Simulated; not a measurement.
**RuO2: point defects**

The parent structure is a 12-atom supercell of RuO₂ in the rutile structure (space group P4_2/mnm, No. 136; a = 4.523 Å, c = 3.119 Å) at its relaxed geometry.

One neutral defect a cell, atoms relaxed at fixed cell.

Level of theory: PBE, no spin-orbit coupling.

| case | largest displacement of a host atom from its site in the perfect cell | pressure |
|---|---|---|
| perfect supercell | – | 0.0 GPa |
| B on a Ru site | 0.37 Å | -0.8 GPa |
| O interstitial (started 1.72 Å from the nearest host atom) | 0.24 Å | 14.2 GPa |
| Ru interstitial (started 1.72 Å from the nearest host atom) | 0.38 Å | 24.2 GPa |

In so small a cell the defect repeats every few ångströms: this is an ordered compound, not a dilute defect. No Hubbard U is applied, and correlation can decide whether such a compound is a metal. The final runs are not spin-polarised.
